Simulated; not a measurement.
## HfO2: thickness series

Base system: HfO2 in the fluorite structure (space group Fm-3m, No. 225).

```
HfO2
1.0
    0.00000     2.54906     2.54906
    2.54906     0.00000     2.54906
    2.54906     2.54906     0.00000
Hf O
1 2
Cartesian
  0.00000   0.00000   0.00000
  1.27453   1.27453   1.27453
  3.82359   3.82359   3.82359
```

Cartesian axes are those of the cell as printed.

Free-standing slabs (3 atom(s) a layer) normal to [111] with 15 Å of vacuum; in-plane cell held at bulk.

The values are results of PBE (PAW, spin-orbit coupling left out), earlier PAW set, not measurements.

| change | shortest interatomic distance | change of the spacing d12 from its bulk value of 0.736 Å | thickness between the outermost nuclei |
|---|---|---|---|
| base | 2.208 Å | – | – |
| 1 layer | 2.233 Å | +9.9 % | 1.62 Å |
| 2 layers | ? | +6.5 % | 4.41 Å |
| 3 layers | ? | +7.5 % | 7.38 Å |
| 4 layers | 2.145 Å | ? | 10.32 Å |
| 5 layers | 2.147 Å | +7.4 % | 13.27 Å |
| 6 layers | 2.147 Å | +7.4 % | 16.21 Å |

Q: What belongs in the blanks?

A: 
- 2 layers, shortest interatomic distance: 2.103 Å
- 3 layers, shortest interatomic distance: 2.157 Å
- 4 layers, change of the spacing d12 from its bulk value of 0.736 Å: +7.3 %

Whether these cells are dynamically stable was not tested. This is not the structure that HfO2 has at room temperature and ambient pressure.
